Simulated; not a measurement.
A structure of wurtzite CdS, (0001) cell, strained to CdS +2.0% (held in plane at the lattice of CdS strained by +2 %) off equilibrium:

```
CELL_PARAMETERS angstrom
      4.28022     0.00000     0.00000
     -2.14011     3.70678     0.00000
      0.00000     0.00000     6.73345
ATOMIC_POSITIONS crystal
  Cd 0.33333 0.66667 0.00000
  S  0.33333 0.66667 0.37600
  Cd 0.66667 0.33333 0.50000
  S  0.66667 0.33333 0.87600
```

Method: PBE (plane waves to 420 eV, PAW). Spin–orbit coupling is left out. Its k-point mesh 9×9×5, Fermi–Dirac width 0.01 eV.

**Question.** What forces act on the atoms (eV/Å, in the order given), and what is the pressure?

**Answer.** 
```tsv
atom	Fx	Fy	Fz
Cd1	0.000	0.000	-0.222
S2	0.000	0.000	0.222
Cd3	0.000	0.000	-0.222
S4	0.000	0.000	0.222
```

Pressure: -1.17 GPa.
